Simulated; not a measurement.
Base system: KCl in the rock salt structure (space group Fm-3m, No. 225; a = 6.243 Å). Axes: x, y, z lie along the cube axes.

Method: PBEsol (PAW, no SOC).

Base values:

Band gap: 5.10 eV

Now apply this change: uniaxial strain ε_zz = −3.00 %, all other strain components held at zero, atoms relaxed at fixed cell.

Q: Estimate the effect on the energy relative to the base.

A: The energy increases by 4.3 meV/atom.

Q: What does the calculation give for the stress after the change?

A: The stress (xx, yy, zz, yz, xz, xy; compression positive) is (0.20, 0.20, 1.62, 0.00, 0.00, 0.00) GPa.

Q: Predict the new band gap.

A: The band gap increases by 0.08 eV, from 5.10 eV to 5.18 eV.

No phonon test of stability was made.
